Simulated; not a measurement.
A structure of (LaScO3)2/(KTaO3)6 cubic perovskite (001) superlattice on LaScO3 (LaScO3 held in this type, which need not be the stable form; untilted, as the cell's symmetry holds it, where a distortion can lie lower) off equilibrium:

```xyz
40
Lattice="4.0707 0.0000 0.0000 0.0000 4.0707 0.0000 0.0000 0.0000 32.0571" Properties=species:S:1:pos:R:3 pbc="T T T"
La     0.0000     0.0000     0.0000
O      2.0354     2.0354     0.0000
Sc     2.0354     2.0354     2.0354
O      2.0354     0.0000     2.0354
O      0.0000     2.0354     2.0354
La     0.0000     0.0000     4.0707
O      2.0354     2.0354     4.0707
Sc     2.0354     2.0354     6.1061
O      2.0354     0.0000     6.1061
O      0.0000     2.0354     6.1061
K      0.0000     0.0000     8.1203
O      2.0354     2.0354     8.1203
Ta     2.0354     2.0354    10.1133
O      2.0354     0.0000    10.1133
O      0.0000     2.0354    10.1133
K      0.0000     0.0000    12.1062
O      2.0354     2.0354    12.1062
Ta     2.0354     2.0354    14.0992
O      2.0354     0.0000    14.0992
O      0.0000     2.0354    14.0992
K      0.0000     0.0000    16.0922
O      2.0354     2.0354    16.0922
Ta     2.0354     2.0354    18.0851
O      2.0354     0.0000    18.0851
O      0.0000     2.0354    18.0851
K      0.0000     0.0000    20.0781
O      2.0354     2.0354    20.0781
Ta     2.0354     2.0354    22.0710
O      2.0354     0.0000    22.0710
O      0.0000     2.0354    22.0710
K      0.0000     0.0000    24.0640
O      2.0354     2.0354    24.0640
Ta     2.0354     2.0354    26.0570
O      2.0354     0.0000    26.0570
O      0.0000     2.0354    26.0570
K      0.0000     0.0000    28.0499
O      2.0354     2.0354    28.0499
Ta     2.0354     2.0354    30.0429
O      2.0354     0.0000    30.0429
O      0.0000     2.0354    30.0429
```

Method: PBE (plane waves to 420 eV, PAW). No spin–orbit coupling; the runs are not spin-polarised. Its k-point mesh 9×9×1, Fermi–Dirac width 0.05 eV.

### Question
What forces act on the atoms (eV/Å, in the order given), and what is the pressure?

### Answer
```
atom     Fx     Fy      Fz
----  -----  -----  ------
La1   0.000  0.000   1.619
O2    0.000  0.000  -2.185
Sc3   0.000  0.000   2.509
O4    0.000  0.000  -1.334
O5    0.000  0.000  -1.334
La6   0.000  0.000   2.512
O7    0.000  0.000  -1.830
Sc8   0.000  0.000   1.721
O9    0.000  0.000  -1.957
O10   0.000  0.000  -1.957
K11   0.000  0.000  -0.233
O12   0.000  0.000   2.600
Ta13  0.000  0.000  -2.269
O14   0.000  0.000   0.314
O15   0.000  0.000   0.314
K16   0.000  0.000  -0.133
O17   0.000  0.000   1.102
Ta18  0.000  0.000  -1.122
O19   0.000  0.000   0.203
O20   0.000  0.000   0.203
K21   0.000  0.000  -0.142
O22   0.000  0.000   0.855
Ta23  0.000  0.000  -1.109
O24   0.000  0.000   0.206
O25   0.000  0.000   0.206
K26   0.000  0.000  -0.148
O27   0.000  0.000   0.845
Ta28  0.000  0.000  -1.137
O29   0.000  0.000   0.216
O30   0.000  0.000   0.216
K31   0.000  0.000  -0.174
O32   0.000  0.000   0.888
Ta33  0.000  0.000  -1.485
O34   0.000  0.000   0.310
O35   0.000  0.000   0.310
K36   0.000  0.000  -0.447
O37   0.000  0.000   1.179
Ta38  0.000  0.000  -1.812
O39   0.000  0.000   1.239
O40   0.000  0.000   1.239
```

Pressure: -0.81 GPa.
